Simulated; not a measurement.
The reference is SiO2 (space group P4_12_12, No. 92).

```xyz
12
Lattice="4.9803 0.0000 0.0000 0.0000 4.9803 0.0000 0.0000 0.0000 6.9183" Properties=species:S:1:pos:R:3 pbc="T T T"
Si     1.5057     1.5057     0.0000
Si     3.9959     0.9845     5.1888
Si     0.9845     3.9959     1.7296
Si     3.4746     3.4746     3.4592
O      1.1864     0.5430     1.2544
O      3.6766     1.9472     3.9344
O      1.3037     3.0332     0.4752
O      3.7939     4.4373     4.7135
O      4.4373     3.7939     2.2048
O      1.9472     3.6766     2.9840
O      3.0332     1.3037     6.4431
O      0.5430     1.1864     5.6640
```

Cartesian axes are those of the cell as printed.

All numbers come from r2SCAN (PAW, scalar-relativistic without spin-orbit coupling).

For the base:

Valence-band top at Γ: 0.00, -0.31, -0.31 eV

Modification: tensor shear ε_xy = +0.40 % (engineering shear γ = 0.0080), atoms relaxed at fixed cell.

**Question.** What does the calculation give for the valence-band top at Γ and energy relative to the base after the change?

**Answer.** The valence-band top at Γ (three highest levels, from the VBM) changes from 0.00, -0.31, -0.31 eV to 0.00, -0.31, -0.32 eV; the energy is nearly the same.

The levels and masses belong to the bands next to the band gap. The cells carry an imposed strain or load. No phonon test of stability was made.
